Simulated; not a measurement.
Consider Cu-vacancy pair (Cu on one host Ta site, one Ta site vacant) in epsilon TaN, neutral cell. The step: Cu and the vacancy change places (Cu-vacancy distance between ideal sites 2.92 Å throughout); the atom moves 3.44 Å along (0.00, 0.00, 1.18) of the unit cell; the moving atom starts with neighbours 3 N at 2.07 Å and ends with 3 N at 2.07 Å. A PBE band (plane-wave PAW, a 2×2×2 k-point mesh shifted by half a step along c, 72 host sites, 42 SCF runs with any check of the saddle's order, static, no finite-size correction) gives a forward barrier of 0.89 eV. The saddle point's order was not checked, and it lies on a symmetry element of the cell, where a band can be held. Forms of the defect that were not tried may lie lower.

Single points at the band's start and saddle point can refine it. Rough cost of one point, in units of the band's mean SCF on the same machine:

```
Level                                                                  Cost of one point
---------------------------------------------------------------------  -----------------
PBE, a 3×3×3 k-point mesh shifted by half a step along c                         about 4
r2SCAN at 500 eV, a 2×2×2 k-point mesh shifted by half a step along c            about 2
```

Task: Which of these move the barrier by more than 0.1 eV, and how far does each move it?

Result: PBE, a 3×3×3 k-point mesh shifted by half a step along c: -0.02 eV; r2SCAN at 500 eV, a 2×2×2 k-point mesh shifted by half a step along c: +0.13 eV. Each functional is compared with PBE at the same k-points.

The program is an electronic-structure code.
